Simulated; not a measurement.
Cell of ZrSe2 on InS (ZrSe2 octahedral (1T); facing atoms over hollows or bridges; InS a predicted or substrate-bound sheet, here free; layers strained to one cell), with its geometry taken from a PBE+D3(BJ) run:

```yaml
crystal:
  lattice:
    - [3.87341, 0.00000, 0.00000]
    - [-1.93670, 3.35447, 0.00000]
    - [0.00000, 0.00000, 29.46000]
  atoms:
    - { symbol: S, position: [0.66667, 0.33333, 0.30988] }
    - { symbol: In, position: [0.33333, 0.66667, 0.35041] }
    - { symbol: In, position: [0.33333, 0.66667, 0.44540] }
    - { symbol: S, position: [0.66667, 0.33333, 0.48573] }
    - { symbol: Se, position: [0.00000, 0.00000, 0.58323] }
    - { symbol: Zr, position: [0.33333, 0.66667, 0.63536] }
    - { symbol: Se, position: [0.66667, 0.33333, 0.68761] }
```

Computed with HSE06 (plane waves to 420 eV, PAW). Spin–orbit coupling is left out. Its k-point mesh 9×9×1, Fermi–Dirac width 0.01 eV. HSE06 ran on meshes of its own (9×9×1); its edges and gaps are taken over the mesh and over extra points off it, mostly where PBE has its edges. A dipole correction is on.

**Question.** Give the plane-averaged electrostatic potential energy of an electron along the normal (the smooth PAW potential), about its mean over the cell, from 5 Å under the lowest atom to 5 Å over the highest.

**Answer.** (z (Å), V (eV)): (4.272, 4.07); (4.566, 4.07); (4.714, 4.07); (5.008, 4.07); (5.156, 4.07); (5.450, 4.07); (5.745, 4.07); (5.892, 4.07); (6.187, 4.07); (6.334, 4.07); (6.629, 4.06); (6.923, 4.04); (7.070, 4.01); (7.365, 3.93); (7.512, 3.84); (7.807, 3.48); (8.102, 2.58); (8.249, 1.69); (8.543, -1.69); (8.691, -3.57); (8.985, -6.00); (9.280, -7.47); (9.427, -8.25); (9.722, -9.30); (9.869, -9.39); (10.164, -9.70); (10.311, -9.67); (10.606, -8.57); (10.900, -5.68); (11.048, -3.78); (11.342, -0.63); (11.489, 0.14); (11.784, 0.54); (12.079, -0.48); (12.226, -1.72); (12.521, -5.40); (12.668, -7.12); (12.962, -9.26); (13.257, -9.76); (13.404, -9.63); (13.699, -9.44); (13.846, -9.15); (14.141, -7.66); (14.435, -6.18); (14.583, -5.22); (14.877, -2.03); (15.025, -0.09); (15.319, 2.31); (15.614, 3.05); (15.761, 3.08); (16.056, 2.50); (16.203, 1.71); (16.498, -1.05); (16.792, -2.83); (16.940, -3.34); (17.234, -4.23); (17.381, -4.74); (17.676, -6.02); (17.971, -7.49); (18.118, -8.69); (18.413, -12.23); (18.560, -13.54); (18.854, -13.65); (19.149, -10.67); (19.296, -8.86); (19.591, -6.74); (19.738, -6.06); (20.033, -4.77); (20.180, -4.25); (20.475, -3.35); (20.769, -2.21); (20.917, -1.19); (21.211, 1.64); (21.359, 2.56); (21.653, 3.43); (21.948, 3.78); (22.095, 3.87); (22.390, 3.96); (22.537, 3.98); (22.832, 4.00); (23.126, 4.01); (23.273, 4.02); (23.568, 4.02); (23.715, 4.02); (24.010, 4.02); (24.305, 4.02); (24.452, 4.02); (24.746, 4.02); (24.894, 4.02); (25.188, 4.02)
